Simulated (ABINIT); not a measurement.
Input and output of a self-consistent single point for WSi2 (P1, 3 atoms in the cell) (ABINIT)

Level of theory: PBE, norm-conserving pseudopotentials (PseudoDojo nc-sr-05 PBE standard) (plane waves; ABINIT 10.0.3).

This input was run:

```
# WSi2, PseudoDojo nc-sr-05 PBE standard
pp_dirpath "./"
pseudos "Si.upf, W.upf"
acell 8.5517728347 8.5517728347 8.5517728347
rprim
        -0.3546645226    0.3546645226    0.8651162655
         0.3546645226   -0.3546645226    0.8651162655
         0.3546645226    0.3546645226   -0.8651162655
natom 3
ntypat 2
znucl 14 74
typat 1 1 2
xred
         0.6669730000    0.6832140000    0.0253420000
         0.3639920000    0.3030030000    0.9796120000
         0.9690340000    0.0137840000    0.9950470000
ecut 74 Ry
occopt 7
tsmear 0.00499791
nband 16
kptopt 1
ngkpt 7 7 9
nshiftk 1
shiftk 0 0 0
nstep 60
tolvrs 1.0e-10
prtwf 0
prtden 0
```

The program printed (abridged):

```
 Symmetries : space group P1 (#  1); Bravais aP (primitive triclinic)

 -outvars: echo values of preprocessed input variables --------
            acell      8.5517728347E+00  8.5517728347E+00  8.5517728347E+00 Bohr
             ecut      3.70000000E+01 Hartree
              ixc     -101130
         kptrlatt        7    0    0      0    7    0      0    0    9
          kptrlen      5.10951822E+01
            natom           3
            nband          16
            ngfft          48      48      48
             nkpt         221
            nstep          60
             nsym           1
           ntypat           2
           occopt           7
            rprim     -3.5466452260E-01  3.5466452260E-01  8.6511626550E-01
                       3.5466452260E-01 -3.5466452260E-01  8.6511626550E-01
                       3.5466452260E-01  3.5466452260E-01 -8.6511626550E-01
          spgroup           1
           tolvrs      1.00000000E-10
           tsmear      4.99791000E-03 Hartree
            typat      1  1  2
             xred      6.6697300000E-01  6.8321400000E-01  2.5342000000E-02
                       3.6399200000E-01  3.0300300000E-01  9.7961200000E-01
                       9.6903400000E-01  1.3784000000E-02  9.9504700000E-01
            znucl       14.00000   74.00000

== DATASET  1 ==================================================================

 Real(R)+Recip(G) space primitive vectors, cartesian coordinates (Bohr,Bohr^-1):
 R(1)= -3.0330104  3.0330104  7.3982778  G(1)=  0.0000000  0.1648527  0.0675833
 R(2)=  3.0330104 -3.0330104  7.3982778  G(2)=  0.1648527  0.0000000  0.0675833
 R(3)=  3.0330104  3.0330104 -7.3982778  G(3)=  0.1648527  0.1648527  0.0000000
 Unit cell volume ucvol=  2.7223154E+02 bohr^3
 Angles (23,13,12)=  1.38454230E+02  1.38454230E+02  6.02080322E+01 degrees

 getcut: wavevector=  0.0000  0.0000  0.0000  ngfft=  48  48  48
         ecut(hartree)=     37.000   => boxcut(ratio)=   2.04985

12 -101130 2 -1 1510                          pspcod,pspxc,lmax,lloc,mmax
     nproj     2     2     2     0

12 -101130 3 -1 1396                          pspcod,pspxc,lmax,lloc,mmax
     nproj     2     2     2     2

   6.68664218E+02                                ecore*ucvol(ha*bohr**3)

_setup2: Arith. and geom. avg. npw (full set) are    2925.884    2925.877

--- !BeginCycle
solver: {iscf: 7, nstep: 60, nline: 4, wfoptalg: 0, }
tolerances: {tolvrs: 1.00E-10, }
...

     iter   Etot(hartree)      deltaE(h)  residm     vres2
 ETOT  1  -84.296400398661    -8.430E+01 9.183E-02 7.139E+01
 ETOT  2  -84.334659413001    -3.826E-02 1.430E-01 3.723E+01
 ETOT  3  -84.337238589544    -2.579E-03 1.508E-02 5.887E+00
 ETOT  4  -84.337708679660    -4.701E-04 1.521E-02 9.349E-02
 ETOT  5  -84.337715989714    -7.310E-06 1.688E-02 8.504E-04
 ETOT  6  -84.337716064642    -7.493E-08 6.319E-03 3.583E-05
 ETOT  7  -84.337716067456    -2.814E-09 4.053E-03 1.592E-07
 ETOT  8  -84.337716067473    -1.661E-11 7.670E-03 1.509E-08
 ETOT  9  -84.337716067475    -1.620E-12 2.877E-03 1.843E-10
 ETOT 10  -84.337716067475    -6.537E-13 3.851E-03 2.317E-12

 At SCF step   10       vres2   =  2.32E-12 < tolvrs=  1.00E-10 =>converged.

 Cartesian components of stress tensor (hartree/bohr^3)
  sigma(1 1)= -3.06781946E-04  sigma(3 2)= -8.85616922E-05
  sigma(2 2)= -3.45471419E-04  sigma(3 1)=  1.37205643E-04
  sigma(3 3)= -3.20356248E-04  sigma(2 1)=  1.45781043E-04

 ----iterations are completed or convergence reached----

 reduced coordinates (array xred) for    3 atoms
       0.666973000000      0.683214000000      0.025342000000
       0.363992000000      0.303003000000      0.979612000000
       0.969034000000      0.013784000000      0.995047000000
 cartesian forces (eV/Angstrom) at end:
    1     -0.52563082431156    -0.31105727341212     0.40807803139598
    2      2.10855078157586    -1.42480726560313    -1.95739155393506
    3     -1.58291995726430     1.73586453901525     1.54931352253908
 frms,max,avg= 1.4440010E+00 2.1085508E+00  -1.374E-08  3.117E-08 -5.438E-08 e/A
 length scales=  8.551772834700  8.551772834700  8.551772834700 bohr
              =  4.525403277162  4.525403277162  4.525403277162 angstroms
 Fermi (or HOMO) energy (hartree) =   0.50254   Average Vxc (hartree)=  -0.46192
 Eigenvalues (hartree) for nkpt= 221  k points:
 kpt#   1, nband= 16, wtk=  0.00227, kpt=  0.0000  0.0000  0.0000 (reduced coord)
  -2.20909   -0.89795   -0.89600   -0.89380   -0.01329    0.24536    0.36383    0.37146
   0.40258    0.40689    0.51715    0.59489    0.60666    0.61512    0.63083    0.67526
      occupation numbers for kpt#   1
   2.00000    2.00000    2.00000    2.00000    2.00000    2.00000    2.00000    2.00000
   2.00000    2.00000    0.00004    0.00000    0.00000    0.00000    0.00000    0.00000
 prteigrs : prtvol=0 or 1, do not print more k-points.

--- !EnergyTerms
comment             : Components of total free energy in Hartree
kinetic             :  2.38665977840154E+01
hartree             :  1.40087850237778E+01
xc                  : -1.98775827034633E+01
Ewald energy        : -6.24079500761112E+01
psp_core            :  2.45623350495257E+00
local_psp           : -5.60419624268011E+01
non_local_psp       :  1.36582310329448E+01
internal            : -8.43376478606850E+01
'-kT*entropy'       : -6.82067902022112E-05
total_energy        : -8.43377160674752E+01
total_energy_eV     : -2.29494596578776E+03
band_energy         : -5.42894280310693E+00
...

-Cartesian components of stress tensor (GPa)         [Pressure=  9.5384E+00 GPa]
- sigma(1 1)= -9.02583496E+00  sigma(3 2)= -2.60557450E+00
- sigma(2 2)= -1.01641183E+01  sigma(3 1)=  4.03672869E+00
- sigma(3 3)= -9.42520464E+00  sigma(2 1)=  4.28902563E+00

 Calculation completed.
```

The run converged in 10 iterations.

The starting cell has typed, rounded lattice constants, without a prior relaxation at this level. Its atoms were displaced at random from the sites of space group no. 139. Spin polarisation is off. The pressure of about 10 GPa belongs to this cell with its atoms displaced, so it doesn't by itself show how far the volume is from equilibrium at this level. Forces in this geometry exceed 1 eV/Å.

Cost on one core of a shared machine: roughly 6 min.
